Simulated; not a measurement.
What biaxial strain +1.50 %, plane normal [001], relaxed out of plane does to MgS

The parent structure is MgS in the rock salt structure (space group Fm-3m, No. 225; a = 5.2030 Å). Axes: x, y, z lie along the cube axes.

Now apply this change: biaxial strain +1.50 %, plane normal [001], relaxed out of plane (Cartesian); in-plane vectors clamped, the third vector and the atoms free.

Computed with r2SCAN, PAW, 500 eV (scalar-relativistic without spin-orbit coupling). Settings: 11×11×11 k-points, 0.05 eV Fermi–Dirac smearing.

- Volume per atom = 17.99 Å³ (base 17.61 Å³)
- Shortest interatomic distance = 2.579 Å (base 2.602 Å)
- Energy relative to the base (free energy F) = +3.9 meV/atom
- Pressure (mean of the normal stresses, compression positive) = -1.54 GPa (base 0.00 GPa)
- Band gap = 3.31 eV (base 3.46 eV)
- Gap character = indirect, Γ → M
- Smallest direct gap = 4.43 eV (base 4.64 eV)
- Electron mass = 0.50 mₑ along k, 0.31 mₑ across (at M, which is the parent's X point along z) (base 0.53 mₑ along k, 0.31 mₑ across (at X))
- Valence-band top at Γ (three highest levels, from the VBM) = 0.00, 0.00, -0.11 eV (base 0.00, 0.00, 0.00 eV)
- Out-of-plane strain = -0.85 %
- Ratio −ε⊥/ε∥ = 0.56

Cost of the whole job for the changed cell (relaxation, final SCF and bands): about 40 core-seconds (a rough figure).

Effective masses come from finite differences of ±0.01 Å⁻¹. Along k means along the line from Γ to the band edge. No phonon test of stability was made. k-point labels follow each cell's own Brillouin zone.
